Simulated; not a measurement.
We look at the energy of the reaction as written. Reaction: cell B + 2 Ag (fcc) → cell A. The sign is products less reactants.

Cell A: a cell of composition Al48Ag4O72, 3.76 g/cm³, lattice held at the given values, so it may be under stress; spin state with PBE: run without spin, k-point mesh 2×2×2.
```
CELL_PARAMETERS angstrom
     10.82880     0.00000     0.00000
      0.00000    10.82880     0.00000
      0.00000     0.00000    10.82880
ATOMIC_POSITIONS crystal
  O  0.61873 0.74156 0.84859
  O  0.13883 0.06733 0.18087
  O  0.06625 0.31012 0.38739
  O  0.47743 0.49886 0.88124
  O  0.95321 0.44592 0.91583
  Al 0.76525 0.59812 0.65780
  Al 0.62016 0.48514 0.44994
  O  0.66027 0.97360 0.43740
  O  0.75846 0.76994 0.66144
  Al 0.16783 0.83575 0.16916
  O  0.58077 0.50499 0.29167
  O  0.46335 0.51893 0.50394
  Al 0.39768 0.23378 0.81535
  O  0.05674 0.06064 0.81504
  Al 0.12870 0.18906 0.72966
  O  0.97682 0.02466 0.37506
  Al 0.63480 0.27267 0.96113
  O  0.53483 0.17048 0.88206
  O  0.36980 0.14121 0.16572
  Al 0.48456 0.24562 0.22217
  Al 0.71160 0.72639 0.13723
  Al 0.39719 0.66680 0.49115
  Al 0.94562 0.14160 0.92789
  Al 0.99115 0.65001 0.18609
  Al 0.20191 0.84159 0.57719
  O  0.12353 0.35114 0.76033
  O  0.11942 0.13057 0.57900
  O  0.32727 0.90355 0.16301
  Al 0.76485 0.20023 0.19262
  O  0.61858 0.16825 0.26951
  Al 0.00150 0.91785 0.70681
  O  0.65958 0.58917 0.05341
  O  0.23478 0.49095 0.34303
  Al 0.82810 0.15475 0.65505
  O  0.84739 0.80952 0.42922
  Al 0.27088 0.02027 0.28833
  Al 0.93899 0.37160 0.26225
  O  0.17855 0.88316 0.33936
  O  0.85478 0.45463 0.65924
  O  0.02312 0.48549 0.18190
  Al 0.63565 0.56880 0.88484
  Al 0.62954 0.99166 0.27404
  Al 0.18744 0.95660 0.88767
  Al 0.73651 0.00081 0.03520
  O  0.92746 0.01636 0.02900
  Al 0.13948 0.59002 0.43321
  O  0.40379 0.67734 0.32832
  O  0.72516 0.60267 0.49522
  O  0.61269 0.81506 0.23341
  O  0.04405 0.85592 0.55605
  Al 0.96190 0.61020 0.88466
  O  0.55543 0.33694 0.09302
  Al 0.84486 0.38870 0.81077
  Al 0.36010 0.44970 0.98484
  Al 0.96117 0.84806 0.01451
  O  0.88398 0.46935 0.39101
  O  0.07165 0.23142 0.98338
  O  0.01733 0.67499 0.36754
  O  0.86789 0.99804 0.63573
  O  0.96303 0.68176 0.02642
  Al 0.84662 0.64495 0.39072
  Al 0.45965 0.48756 0.70404
  O  0.69760 0.39970 0.87973
  Al 0.00766 0.85901 0.38926
  O  0.93450 0.83711 0.83811
  O  0.92619 0.20559 0.22744
  O  0.49067 0.77863 0.55373
  O  0.78201 0.36891 0.18891
  O  0.40161 0.33477 0.32951
  O  0.20001 0.32276 0.17098
  Al 0.18932 0.50169 0.15898
  O  0.88543 0.22643 0.79596
  O  0.19733 0.49636 0.98553
  O  0.23822 0.69226 0.51967
  Al 0.20936 0.18505 0.07928
  Al 0.22958 0.31133 0.33157
  O  0.46235 0.12630 0.53545
  O  0.25141 0.15175 0.39179
  Al 0.94328 0.39945 0.52363
  O  0.31832 0.30021 0.93922
  O  0.17048 0.87787 0.74044
  O  0.12829 0.86547 0.00516
  O  0.44986 0.95779 0.34198
  O  0.90509 0.23765 0.53910
  Al 0.76534 0.89844 0.54078
  Al 0.50335 0.96032 0.50593
  O  0.46884 0.32561 0.69427
  Al 0.15440 0.50667 0.69645
  Al 0.29324 0.11407 0.54967
  Al 0.40988 0.50295 0.30618
  Al 0.02494 0.16043 0.44721
  O  0.60157 0.57684 0.70049
  O  0.36594 0.49560 0.14388
  O  0.67023 0.16559 0.68035
  Al 0.10222 0.38009 0.92554
  Al 0.60332 0.04518 0.78021
  O  0.75858 0.17937 0.01867
  O  0.65209 0.33963 0.49703
  Al 0.65635 0.46105 0.15636
  O  0.82272 0.65069 0.22851
  O  0.99182 0.85452 0.19596
  O  0.57107 0.00518 0.08906
  O  0.80415 0.61639 0.82849
  O  0.27503 0.07091 0.96602
  Al 0.77083 0.81288 0.84554
  Al 0.58530 0.76915 0.68650
  O  0.29015 0.16208 0.71645
  O  0.60946 0.93601 0.65159
  O  0.78129 0.02138 0.20131
  Al 0.44795 0.81551 0.25199
  O  0.08142 0.49166 0.55144
  O  0.30993 0.54037 0.69991
  Al 0.56305 0.24430 0.58295
  Al 0.96793 0.03987 0.20657
  Al 0.40668 0.01850 0.05808
  O  0.16308 0.67091 0.17638
  O  0.77813 0.82946 0.02629
  O  0.72676 0.98139 0.86602
  O  0.31822 0.95026 0.54663
  O  0.07799 0.62016 0.77696
  Ag 0.28157 0.70793 0.85779
  Ag 0.41521 0.67615 0.06551
  Ag 0.48090 0.85432 0.93442
  Ag 0.38694 0.95386 0.74939
```

Cell B: a cell of composition Al48Ag2O72, 3.48 g/cm³, lattice held at the given values, so it may be under stress; spin state with PBE: run without spin, k-point mesh 2×2×2.
```yaml
crystal:
  lattice:
    - [10.82880, 0.00000, 0.00000]
    - [0.00000, 10.82880, 0.00000]
    - [0.00000, 0.00000, 10.82880]
  atoms:
    - { symbol: O, position: [0.58410, 0.74464, 0.84022] }
    - { symbol: O, position: [0.14677, 0.06157, 0.16948] }
    - { symbol: O, position: [0.05687, 0.30113, 0.35794] }
    - { symbol: O, position: [0.46693, 0.49807, 0.88136] }
    - { symbol: O, position: [0.95049, 0.44277, 0.91422] }
    - { symbol: Al, position: [0.74674, 0.61238, 0.65836] }
    - { symbol: Al, position: [0.62153, 0.48508, 0.45138] }
    - { symbol: O, position: [0.64750, 0.96802, 0.46352] }
    - { symbol: O, position: [0.75257, 0.78196, 0.66281] }
    - { symbol: Al, position: [0.16673, 0.84008, 0.15687] }
    - { symbol: O, position: [0.58209, 0.50368, 0.29274] }
    - { symbol: O, position: [0.46784, 0.50821, 0.50954] }
    - { symbol: Al, position: [0.39775, 0.22741, 0.81859] }
    - { symbol: O, position: [0.09444, 0.01505, 0.78638] }
    - { symbol: Al, position: [0.13161, 0.18110, 0.75268] }
    - { symbol: O, position: [0.97886, 0.03843, 0.36729] }
    - { symbol: Al, position: [0.62776, 0.27028, 0.96319] }
    - { symbol: O, position: [0.53641, 0.16353, 0.88027] }
    - { symbol: O, position: [0.37574, 0.12845, 0.17172] }
    - { symbol: Al, position: [0.48674, 0.23759, 0.22841] }
    - { symbol: Al, position: [0.70326, 0.72518, 0.13581] }
    - { symbol: Al, position: [0.38878, 0.65171, 0.51559] }
    - { symbol: Al, position: [0.92712, 0.17378, 0.97864] }
    - { symbol: Al, position: [0.98999, 0.65341, 0.17963] }
    - { symbol: Al, position: [0.20584, 0.84847, 0.51000] }
    - { symbol: O, position: [0.14039, 0.35481, 0.75894] }
    - { symbol: O, position: [0.12286, 0.15678, 0.58833] }
    - { symbol: O, position: [0.32237, 0.89649, 0.17509] }
    - { symbol: Al, position: [0.76297, 0.19296, 0.19197] }
    - { symbol: O, position: [0.62175, 0.16324, 0.27987] }
    - { symbol: Al, position: [0.98931, 0.91652, 0.70316] }
    - { symbol: O, position: [0.65567, 0.58313, 0.05169] }
    - { symbol: O, position: [0.22808, 0.48620, 0.33430] }
    - { symbol: Al, position: [0.83667, 0.15890, 0.65530] }
    - { symbol: O, position: [0.84774, 0.81463, 0.42368] }
    - { symbol: Al, position: [0.27763, 0.02352, 0.28787] }
    - { symbol: Al, position: [0.94217, 0.37451, 0.25427] }
    - { symbol: O, position: [0.17478, 0.88910, 0.35137] }
    - { symbol: O, position: [0.84916, 0.46395, 0.66436] }
    - { symbol: O, position: [0.02444, 0.48854, 0.17353] }
    - { symbol: Al, position: [0.62475, 0.56643, 0.87961] }
    - { symbol: Al, position: [0.63020, 0.98581, 0.28918] }
    - { symbol: Al, position: [0.21933, 0.94436, 0.87543] }
    - { symbol: Al, position: [0.73553, 0.99106, 0.03556] }
    - { symbol: O, position: [0.92396, 0.01421, 0.01735] }
    - { symbol: Al, position: [0.13117, 0.58320, 0.42547] }
    - { symbol: O, position: [0.40690, 0.67181, 0.34666] }
    - { symbol: O, position: [0.72471, 0.60704, 0.49282] }
    - { symbol: O, position: [0.62199, 0.81416, 0.25079] }
    - { symbol: O, position: [0.05340, 0.86331, 0.56180] }
    - { symbol: Al, position: [0.95133, 0.61216, 0.87762] }
    - { symbol: O, position: [0.55446, 0.33163, 0.09817] }
    - { symbol: Al, position: [0.83946, 0.38505, 0.80900] }
    - { symbol: Al, position: [0.36613, 0.44455, 0.99593] }
    - { symbol: Al, position: [0.96208, 0.85035, 0.99460] }
    - { symbol: O, position: [0.88703, 0.47336, 0.38732] }
    - { symbol: O, position: [0.09072, 0.21552, 0.94657] }
    - { symbol: O, position: [0.01442, 0.67884, 0.36261] }
    - { symbol: O, position: [0.86383, 0.00058, 0.63111] }
    - { symbol: O, position: [0.96683, 0.68491, 0.01914] }
    - { symbol: Al, position: [0.84497, 0.64622, 0.38536] }
    - { symbol: Al, position: [0.45922, 0.48128, 0.69969] }
    - { symbol: O, position: [0.69665, 0.39443, 0.88648] }
    - { symbol: Al, position: [0.00056, 0.86737, 0.38268] }
    - { symbol: O, position: [0.92541, 0.83033, 0.82915] }
    - { symbol: O, position: [0.93594, 0.20722, 0.15855] }
    - { symbol: O, position: [0.46744, 0.77604, 0.58034] }
    - { symbol: O, position: [0.78006, 0.36065, 0.20029] }
    - { symbol: O, position: [0.39794, 0.33492, 0.32241] }
    - { symbol: O, position: [0.20389, 0.31801, 0.15558] }
    - { symbol: Al, position: [0.19332, 0.50783, 0.15621] }
    - { symbol: O, position: [0.89167, 0.22200, 0.80383] }
    - { symbol: O, position: [0.20228, 0.49159, 0.98305] }
    - { symbol: O, position: [0.22738, 0.68797, 0.50665] }
    - { symbol: Al, position: [0.23222, 0.17793, 0.06647] }
    - { symbol: Al, position: [0.22643, 0.30793, 0.31785] }
    - { symbol: O, position: [0.45498, 0.13591, 0.52740] }
    - { symbol: O, position: [0.23974, 0.15217, 0.39299] }
    - { symbol: Al, position: [0.92923, 0.40793, 0.52900] }
    - { symbol: O, position: [0.33096, 0.29000, 0.95217] }
    - { symbol: O, position: [0.31867, 0.84416, 0.79623] }
    - { symbol: O, position: [0.13161, 0.86718, 0.99240] }
    - { symbol: O, position: [0.44826, 0.95036, 0.34834] }
    - { symbol: O, position: [0.90872, 0.24381, 0.53787] }
    - { symbol: Al, position: [0.76636, 0.89043, 0.54087] }
    - { symbol: Al, position: [0.48354, 0.96063, 0.52123] }
    - { symbol: O, position: [0.46602, 0.31871, 0.69713] }
    - { symbol: Al, position: [0.15854, 0.50801, 0.68829] }
    - { symbol: Al, position: [0.28968, 0.12099, 0.56002] }
    - { symbol: Al, position: [0.41039, 0.50608, 0.30316] }
    - { symbol: Al, position: [0.03761, 0.16668, 0.45021] }
    - { symbol: O, position: [0.60778, 0.54565, 0.70804] }
    - { symbol: O, position: [0.36780, 0.51232, 0.14251] }
    - { symbol: O, position: [0.67684, 0.16869, 0.67363] }
    - { symbol: Al, position: [0.10373, 0.38138, 0.91764] }
    - { symbol: Al, position: [0.61549, 0.06048, 0.77933] }
    - { symbol: O, position: [0.75200, 0.17662, 0.01714] }
    - { symbol: O, position: [0.65728, 0.33868, 0.49500] }
    - { symbol: Al, position: [0.65666, 0.45779, 0.15833] }
    - { symbol: O, position: [0.82213, 0.65095, 0.22234] }
    - { symbol: O, position: [0.99695, 0.86063, 0.19421] }
    - { symbol: O, position: [0.57934, 0.00479, 0.09718] }
    - { symbol: O, position: [0.78972, 0.62710, 0.83328] }
    - { symbol: O, position: [0.30622, 0.05172, 0.96369] }
    - { symbol: Al, position: [0.74876, 0.80697, 0.83581] }
    - { symbol: Al, position: [0.46961, 0.81673, 0.74059] }
    - { symbol: O, position: [0.29320, 0.14656, 0.73097] }
    - { symbol: O, position: [0.52597, 0.96380, 0.69325] }
    - { symbol: O, position: [0.78682, 0.02240, 0.20661] }
    - { symbol: Al, position: [0.45215, 0.80059, 0.25670] }
    - { symbol: O, position: [0.07908, 0.48333, 0.54595] }
    - { symbol: O, position: [0.31502, 0.55159, 0.67725] }
    - { symbol: Al, position: [0.56175, 0.24574, 0.57835] }
    - { symbol: Al, position: [0.97598, 0.03958, 0.19540] }
    - { symbol: Al, position: [0.42041, 0.98933, 0.06829] }
    - { symbol: O, position: [0.16150, 0.67602, 0.17193] }
    - { symbol: O, position: [0.77324, 0.82437, 0.02281] }
    - { symbol: O, position: [0.71736, 0.97453, 0.86507] }
    - { symbol: O, position: [0.31063, 0.95867, 0.55358] }
    - { symbol: O, position: [0.07158, 0.61315, 0.77232] }
    - { symbol: Ag, position: [0.24774, 0.67899, 0.89959] }
    - { symbol: Ag, position: [0.46290, 0.74721, 0.02405] }
```

Reference: Ag (fcc, Fm-3m), 1 atom in the cell, k-point mesh 26×26×26 on the run's own vectors. Conventional cell: a = b = c = 4.1479 Å, α = β = γ = 90.00°.

Plane-wave PAW calculations with the program, its default PAW set, cutoff 420 eV, 500 eV for r2SCAN. The structures are at rest with PBE, within the held lattices; other levels are single points on them. Neutral cells; Fermi-Dirac smearing of at most 0.10 eV in the solids, energies taken to zero width. The lattices are those relaxed with PBE or held as stated, so at other levels the solids can be strained, which adds to the spread. Larger cells are relaxed from a start prepared with the learned potential CHGNet till forces fall under 0.03 eV/Å, which some starts already meet. A dispersion term (D3(BJ), or D4 for r2SCAN) was computed beside these levels and is taken off wherever the name lacks it. The PAW files were made for PBE and serve at the other functionals too. Space groups of crystals are read within 0.01 Å. No zero-point or thermal terms. The structures are the rest points that the relaxations reached, not proven lowest. No correction for cell size.

Estimate the value that PBE returns for this input.

5.06 eV, for cell B + 2 Ag (fcc) → cell A.

How does the value move with the functional?


| Level | value (eV) | less PBE |
|---|---|---|
| r2SCAN | 4.49 | -0.57 |

The levels shown span 0.57 eV, from r2SCAN (4.49) to PBE (5.06).
